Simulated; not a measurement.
We consider SiF₄ (I-43m, No. 217, 5 atoms in the cell), described by LDA (PAW).

Numerical settings: plane-wave cutoff 520 eV, 10×10×10 k mesh, Fermi–Dirac smearing 0.01 eV, scalar-relativistic PAW data made under PBE.

The cell has the measured lattice parameters. Conventional cell: a = 5.4586 Å, b = 5.4586 Å, c = 5.4586 Å, α = 90.00°, β = 90.00°, γ = 90.00°.

```yaml
crystal:
  lattice:
    - [-2.72929, 2.72929, 2.72929]
    - [2.72929, -2.72929, 2.72929]
    - [2.72929, 2.72929, -2.72929]
  atoms:
    - { symbol: Si, position: [0.00000, 0.00000, 0.00000] }
    - { symbol: F, position: [0.67000, 0.67000, 0.67000] }
    - { symbol: F, position: [0.00000, 0.00000, 0.33000] }
    - { symbol: F, position: [0.00000, 0.33000, 0.00000] }
    - { symbol: F, position: [0.33000, 0.00000, 0.00000] }
```

**Question.** List the 17 lowest band energies at Γ above −25 eV (eV, relative to the valence band maximum), grouping those that round alike.

**Answer.** At Γ: -21.14, -19.98 (×3), -4.66, -3.34 (×3), -1.14 (×2), -0.89 (×3), -0.56 (×3), 7.70.

Note: cell and atoms aren't relaxed at this level (pressure -1.1 GPa).

The program is an electronic-structure code.
